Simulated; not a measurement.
A structure of In-slab on GaN-ML (a run towards one local minimum of the spacing) (with Ga/N of the lower layer towards In of the upper; GaN-ML a predicted or substrate-bound sheet, here free; layers strained to one cell) off equilibrium:

```
CELL_PARAMETERS angstrom
      3.20705     0.00000     0.00000
     -1.60352     2.77738     0.00000
      0.00000     0.00000    29.24100
ATOMIC_POSITIONS crystal
  Ga 0.33333 0.66667 0.30779
  N  0.66666 0.33333 0.30779
  In 0.00000 0.00000 0.41380
  In 0.33333 0.66667 0.50660
  In 0.66666 0.33333 0.59940
  In 0.00000 0.00000 0.69220
```

Computed with PBE (plane waves to 420 eV, PAW). No spin–orbit coupling. Its k-point mesh 15×15×1, Fermi–Dirac width 0.05 eV. A dipole correction is on.

What forces act on the atoms (eV/Å, in the order given)?


```
atom     Fx     Fy      Fz
----  -----  -----  ------
Ga1   0.000  0.000   0.000
N2    0.000  0.000  -0.280
In3   0.000  0.000  -0.047
In4   0.000  0.000   0.172
In5   0.000  0.000  -0.102
In6   0.000  0.000   0.256
```
